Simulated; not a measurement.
Base system: La (space group P6_3/mmc, No. 194; a = 3.786 Å, c = 12.033 Å).

Structures relaxed with r2SCAN (PAW, no spin-orbit coupling).

Base:

Simulated powder pattern, Cu Kα, λ = 1.54184 Å (kinematic, ideal powder, no thermal factors, no anomalous dispersion; the 10 strongest lines at most, above 2 %, up to 2θ = 90°):

```json
[
 {"2θ (°)": "28.21", "I/Imax (%)": "43", "hkl": "(101)"},
 {"2θ (°)": "29.70", "I/Imax (%)": "33", "hkl": "(004)"},
 {"2θ (°)": "31.07", "I/Imax (%)": "100", "hkl": "(102)"},
 {"2θ (°)": "35.36", "I/Imax (%)": "24", "hkl": "(103)"},
 {"2θ (°)": "48.07", "I/Imax (%)": "26", "hkl": "(110)"},
 {"2θ (°)": "53.57", "I/Imax (%)": "21", "hkl": "(106)"},
 {"2θ (°)": "57.53", "I/Imax (%)": "30", "hkl": "(114)"},
 {"2θ (°)": "58.35", "I/Imax (%)": "16", "hkl": "(202)"},
 {"2θ (°)": "78.87", "I/Imax (%)": "14", "hkl": "(212)"},
 {"2θ (°)": "81.79", "I/Imax (%)": "11", "hkl": "(118)"}
]
```

Perturbation: full substitution La → Y in the same double-hcp (dhcp) stacking; the structure is relaxed again. This Y cell is hypothetical: yttrium is hcp at ambient conditions.

How do the reflections move or split?


Simulated powder pattern, Cu Kα, λ = 1.54184 Å (kinematic, ideal powder, no thermal factors, no anomalous dispersion; the 10 strongest lines at most, above 2 %, up to 2θ = 90°):

```
2θ (°)  d (Å)  I/Imax (%)    hkl
------  -----  ----------  -----
29.41   3.037          43  (101)
30.77   2.906          34  (004)
32.35   2.767         100  (102)
36.80   2.443          24  (103)
50.22   1.817          25  (110)
55.72   1.650          21  (106)
60.06   1.540          29  (114)
61.01   1.519          16  (202)
82.85   1.165          13  (212)
85.60   1.135          11  (118)
```

The indices refer to each structure's own conventional cell; one index is shown for lines that coincide.

Whether these cells are dynamically stable was not tested. The final runs are not spin-polarised.
